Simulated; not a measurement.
**Mn3GaC: pressure series**

Consider Mn3GaC in the anti-perovskite structure (space group Pm-3m, No. 221; a = 3.760 Å; ferromagnetic).

Cell and atoms are relaxed at each pressure.

The values are results of PBEsol, no spin-orbit coupling, not measurements.

```csv
change,volume per atom,largest site moment
base,10.63 Å³,1.14 μB
pressure −2 GPa,10.72 Å³,1.16 μB
pressure −1 GPa,10.67 Å³,1.15 μB
pressure 0.3 GPa,10.62 Å³,1.14 μB
pressure 0.7 GPa,10.60 Å³,1.14 μB
pressure 1.5 GPa,10.56 Å³,1.13 μB
pressure 3 GPa,10.50 Å³,1.12 μB
pressure 5 GPa,10.42 Å³,1.11 μB
pressure 7.5 GPa,___,1.09 μB
pressure 10 GPa,10.23 Å³,1.08 μB
```

Task: Complete the table.

Result: 
- pressure 7.5 GPa, volume per atom: 10.32 Å³

Other magnetic orders, which the real material may have, were not ruled out. Load acts through the strain it causes; cell and atoms are relaxed under it. No phonon test of stability was made. No other phases were tried under pressure.
